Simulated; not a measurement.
**A constructed model of the (111) surface of fcc Ag, (√3x√3)R30° surface alloy, Ge on one Ag site of the top plane (bottom of the slab: a bare face, its two planes held)**

Computed with PBE (plane waves to 420 eV, PAW).

Model: 18-atom slab, 11.9 Å thick at the start with caps and adatoms (thin: gaps and levels are the slab's own), 9x9x1 mesh, Fermi-Dirac 0.1 eV, dipole correction, 6 atoms held, the rest relaxed; symmetry of the start imposed; no spin, no spin-orbit, no U. It is one candidate, not shown to be the stable structure of the face.

The work function of the top face is 4.51 eV. The energy released by relaxation is 0.022 eV and the cost is very roughly 4 core-minutes.
